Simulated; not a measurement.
Start from RbBr in the rock salt structure (space group Fm-3m, No. 225).

```
CELL_PARAMETERS angstrom
      0.00000     3.50886     3.50886
      3.50886     0.00000     3.50886
      3.50886     3.50886     0.00000
ATOMIC_POSITIONS crystal
  Rb 0.00000 0.00000 0.00000
  Br 0.50000 0.50000 0.50000
```

Cartesian axes are those of the cell as printed.

Calculations: PBE (PAW, scalar-relativistic without spin-orbit coupling).

Base values:

The band gap comes out as 4.19 eV and the volume per atom is 43.20 Å³.

One thing is altered: biaxial strain −1.67 %, plane normal [111], relaxed out of plane (Cartesian); in-plane vectors clamped, the third vector and the atoms free.

Q: Estimate the effect on the band gap and volume per atom.

A: The band gap goes up by 0.02 eV to 4.21 eV; the volume per atom decreases by 0.71 Å³ (43.20 Å³ → 42.49 Å³).

Gaps are Kohn–Sham eigenvalue differences; semilocal functionals usually give less than the measured gap. Whether these cells are dynamically stable was not tested.
